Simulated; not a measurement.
Results of G0W0@PBEsol (plane waves, hard PAW, contour deformation) for 1T (CdI2-type) MgCl2.

The cell has the measured lattice parameters. Conventional cell: a = 3.6410 Å, b = 3.6410 Å, c = 5.9270 Å, α = 90.00°, β = 90.00°, γ = 120.00°.

One run with a 9×9×4 mesh, response cutoff 100 eV and 284 empty bands, not extrapolated in mesh or basis; no spin–orbit coupling.

Highest filled and lowest empty level by k point (fractions of the reciprocal vectors of the cell (3.641 0.000 0.000) (-1.821 3.153 0.000) (0.000 0.000 5.927) Å; eV from the valence maximum of each method):

| k | PBEsol filled | PBEsol empty | QP filled | QP empty |
|---|---|---|---|---|
| 0 0 0 | 0.00 | 5.37 | 0.00 | 7.93 |
| 0 0 -0.5 | -0.33 | 6.46 | -0.33 | 9.21 |
| 0 0.111 0 | -0.01 | 5.86 | -0.02 | 8.45 |
| 0 0.111 -0.25 | -0.31 | 6.28 | [?] | [?] |
| 0 0.444 0 | -0.58 | 6.65 | [?] | [?] |
| 0.111 0.222 0 | -0.26 | 7.36 | -0.29 | 10.23 |
| 0.333 0.333 0 | -0.97 | 7.33 | -1.09 | 10.20 |
| 0.333 0.333 0.25 | -0.73 | 7.63 | -0.81 | 10.58 |

Problem. Estimate the withheld levels to about 0.1 eV.

Solution. 
- 0 0.111 -0.25, QP filled: -0.33
- 0 0.111 -0.25, QP empty: 8.94
- 0 0.444 0, QP filled: -0.61
- 0 0.444 0, QP empty: 9.44

Note: cell and atoms aren't relaxed at this level.
